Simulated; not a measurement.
**Zone-centre phonon calculation of ReOs2 (I4/mmm, 3 atoms in the cell) at several settings**

```
CELL_PARAMETERS angstrom
     -1.67262     1.67262     4.09382
      1.67262    -1.67262     4.09382
      1.67262     1.67262    -4.09382
ATOMIC_POSITIONS crystal
  Re 0.00000 0.00000 0.00000
  Os 0.33530 0.33530 0.00000
  Os 0.66470 0.66470 0.00000
```

Base: the program with PBE. Its settings: basis.ecutwfc = 420 eV; kpoints.mp_grid.grid = 9 9 9; kpoints.mp_grid.shift = 0.5 0.5 0.5; hamiltonian.xc = pbe; hamiltonian.pseudopotentials = {kind: paw} (the program's default PAW files); scf.occupations.method = fermi_dirac; scf.occupations.width = 0.1 eV. Starting volume 15.27 Å³ per atom.

Each line gives the change from the base single point and the result:

- kpoints.mp_grid.grid: 9 9 9 → 5 5 5; phonons.method: default → dfpt: zone-centre frequencies (cm⁻¹; negative means imaginary) 0, 0, 0, 44, 44, 47, 47, 153, 174.
- phonons.method: default → dfpt: zone-centre frequencies (cm⁻¹; negative means imaginary) 0, 0, 0, 9, 9, 47, 47, 150, 168.

The starting cell was generated: these elements placed on a structure prototype, without a prior relaxation; it need not be a known phase or ordering of this composition. Spin polarisation is off. In the base run, with a pressure of about -5 GPa the cell is away from its equilibrium volume at this level.

The frequencies belong to this unrelaxed cell. It is a metal, so its modes have no LO-TO splitting. The lowest optical pair depends strongly on the k-mesh, and no mesh denser than 9 9 9 was run, so its frequency may not be converged.

Keys are those of the program.
